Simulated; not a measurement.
Results of dielectric-dependent PBEsol hybrid (PAW) for SrScO₂F (model structure, started from the SrVO2H type, P4/mmm, No. 123, 5 atoms in the cell).

Settings: plane-wave cutoff 460 eV, 6×6×6 k mesh, Fermi–Dirac smearing 0.01 eV, exact-exchange fraction 0.253 as found, scalar-relativistic PAW data made under PBE.

Cell (relaxed with PBEsol):

Space group P4/mmm (No. 123); a = b = 4.0923 Å, c = 4.0258 Å, α = β = γ = 90.00°

```
atom  site  symmetry       x       y       z
----  ----  --------  ------  ------  ------
Sr      1d     4/mmm  0.5000  0.5000  0.5000
Sc      1a     4/mmm  0.0000  0.0000  0.0000
O       2f      mmm.  0.0000  0.5000  0.0000
F       1b     4/mmm  0.0000  0.0000  0.5000
```

Give the computed band gap and smallest direct gap on the k points sampled.


band gap: 5.50 eV (on the SCF k mesh)
smallest direct gap on the k points sampled: 5.99 eV

Note: the relaxation could raise the start's symmetry but not lower it, so the cell can be a saddle point; cell and atoms aren't relaxed at this level (pressure -2.0 GPa).

Spin–orbit coupling is not included.

Computed values are for the static lattice.

A model structure was made by putting elements into a prototype or built by hand; it is no filed structure, need not be a known phase, and can be a saddle point held by its symmetry.
